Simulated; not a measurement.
Au: response to strain and stress

Start from Au in the fcc (Cu type) structure (space group Fm-3m, No. 225; a = 4.083 Å; relaxed with 0.1 eV smearing). Axes: x, y, z lie along the cube axes.

Atoms relax in every strained cell; under biaxial strain the out-of-plane vector relaxes, under stress the whole cell.

Level of theory: Kohn–Sham DFT with the PBEsol functional, run with PAW and 420 eV plane waves, scalar-relativistic without spin-orbit coupling.

Notes on the quantities. energy relative to the base: free energy F.

| case | energy relative to the base | pressure | shortest interatomic distance | space group |
|---|---|---|---|---|
| base | 0 meV/atom | 0.0 GPa | 2.887 Å | Fm-3m (No. 225) |
| biaxial strain −2.58 %, plane normal [001] | [?] | [?] | [?] | [?] |
| biaxial strain −1.80 %, plane normal [001] | +3.3 meV/atom | 1.2 GPa | 2.835 Å | I4/mmm (No. 139) |
| biaxial strain −3.86 %, plane normal [110] | +17 meV/atom | 2.4 GPa | 2.776 Å | Immm (No. 71) |
| biaxial strain +1.97 %, plane normal [111] | +6.2 meV/atom | -1.8 GPa | 2.856 Å | R-3m (No. 166) |
| isotropic strain +2.52 % | +47 meV/atom | -10.5 GPa | 2.960 Å | Fm-3m (No. 225) |
| isotropic strain +3.72 % | +97 meV/atom | -13.9 GPa | 2.994 Å | Fm-3m (No. 225) |
| isotropic strain +3.89 % | +105 meV/atom | -14.3 GPa | 2.999 Å | Fm-3m (No. 225) |
| uniaxial strain ε_yy = −2.44 % | +6.5 meV/atom | 4.7 GPa | 2.852 Å | I4/mmm (No. 139) |
| uniaxial strain ε_zz = +4.96 % | +23 meV/atom | -7.3 GPa | 2.887 Å | I4/mmm (No. 139) |

Q: Some entries are withheld; estimate them.

A: 
- biaxial strain −2.58 %, plane normal [001], energy relative to the base: +7.3 meV/atom
- biaxial strain −2.58 %, plane normal [001], pressure: 1.9 GPa
- biaxial strain −2.58 %, plane normal [001], shortest interatomic distance: 2.813 Å
- biaxial strain −2.58 %, plane normal [001], space group: I4/mmm (No. 139)

Each relaxation kept the symmetry of its starting cell; stability was not tested.
